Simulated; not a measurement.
A 65-atom cell of C on the As site + 1 H in zinc-blende InAs, charge 0, off equilibrium (a step of a relaxation). Calculation: PBE, PAW (plane waves to 420 eV). 2×2×2 shifted k-points, no spin polarisation. The relaxation began from host sites, with small random moves. Other starts of this defect can end lower.

```
65
Lattice="12.371 0.000 0.000 0.000 0.000 -12.371 0.000 12.371 0.000" Properties=species:S:1:pos:R:3 pbc="T T T"
In     0.021     0.002     0.011
In     0.071     3.163    -3.038
In     2.982     3.220    -0.111
In     3.108    -0.004    -3.076
C      1.613     4.692    -1.486
As     1.582     1.530    -4.652
As     4.631     1.558    -1.532
As     4.639     4.635    -4.630
In     0.119     6.088    -0.105
In     0.001     9.273    -3.099
In     3.099     9.277    -0.003
In     2.978     6.040    -2.989
As     1.546    10.822    -1.548
As     1.558     7.717    -4.626
As     4.627     7.714    -1.553
As     4.637    10.820    -4.644
In    -0.006    -0.006    -6.192
In    -0.004     3.094    -9.288
In     3.102     3.106    -6.189
In     3.090     0.005    -9.284
As     1.542     4.639    -7.731
As     1.559     1.562   -10.832
As     4.642     1.545    -7.733
As     4.629     4.649   -10.831
In     0.011     6.196    -6.182
In     0.005     9.283    -9.277
In     3.084     9.270    -6.187
In     3.093     6.190    -9.269
As     1.556    10.827    -7.735
As     1.554     7.724   -10.833
As     4.643     7.735    -7.731
As     4.637    10.827   -10.824
In     6.180     0.002    -0.001
In     6.183     3.082    -3.088
In     9.279     3.108     0.005
In     9.278    -0.005    -3.094
As     7.728     4.636    -1.546
As     7.737     1.548    -4.636
As    10.816     1.536    -1.518
As    10.808     4.674    -4.647
In     6.189     6.194     0.003
In     6.189     9.276    -3.087
In     9.281     9.275    -0.011
In     9.273     6.196    -3.074
As     7.731    10.828    -1.542
As     7.733     7.727    -4.646
As    10.841     7.724    -1.542
As    10.824    10.826    -4.641
In     6.187     0.001    -6.180
In     6.186     3.098    -9.284
In     9.273     3.090    -6.189
In     9.276     0.002    -9.277
As     7.729     4.642    -7.734
As     7.734     1.545   -10.829
As    10.824     1.549    -7.730
As    10.836     4.652   -10.839
In     6.181     6.177    -6.187
In     6.181     9.279    -9.284
In     9.277     9.279    -6.189
In     9.283     6.182    -9.280
As     7.728    10.825    -7.735
As     7.737     7.736   -10.821
As    10.824     7.732    -7.730
As    10.821    10.829   -10.828
H     -1.002     2.090    -4.079
```

Task: Which atoms (counted from 1) feel the largest forces, and how much energy is released by the end of this relaxation?

Result: 
| atom | Fx | Fy | Fz | size (eV/Å) |
|---|---|---|---|---|
| In2 | 0.91 | 0.89 | 0.93 | 1.57 |
| In9 | 0.56 | -0.65 | -0.63 | 1.06 |
| In3 | -0.59 | 0.52 | -0.59 | 0.98 |
| In12 | -0.57 | -0.50 | 0.61 | 0.97 |
Relaxation lowers the energy by 2.55 eV.
